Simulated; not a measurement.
Take CsSnI3 in the cubic perovskite structure (space group Pm-3m, No. 221; a = 6.271 Å) as the base. Axes: x, y, z lie along the cube axes.

Method: PBE, no SOC.

Strains are applied to the cell and any free atomic positions relax; under biaxial strain the out-of-plane vector relaxes too.

One change was made to it. Results:

```csv
quantity,base,after
volume per atom,49.33 Å³,48.57 Å³
energy relative to the base (free energy F),0 meV/atom,+4.4 meV/atom
```

**Question.** Which of these changes matches the shifts?
A. biaxial strain −2.00 %, plane normal [111], relaxed out of plane
B. biaxial strain −1.50 %, plane normal [111], relaxed out of plane
C. biaxial strain −2.50 %, plane normal [111], relaxed out of plane

**Answer.** C, biaxial strain −2.50 %, plane normal [111], relaxed out of plane. For comparison, the energy relative to the base in the other runs: biaxial strain −2.00 %, plane normal [111], relaxed out of plane gives +2.9 meV/atom; biaxial strain −1.50 %, plane normal [111], relaxed out of plane gives +1.7 meV/atom.

Whether these cells are dynamically stable was not tested. Many cubic perovskites are stable only at high temperature; tilts and polar distortions were not tested.
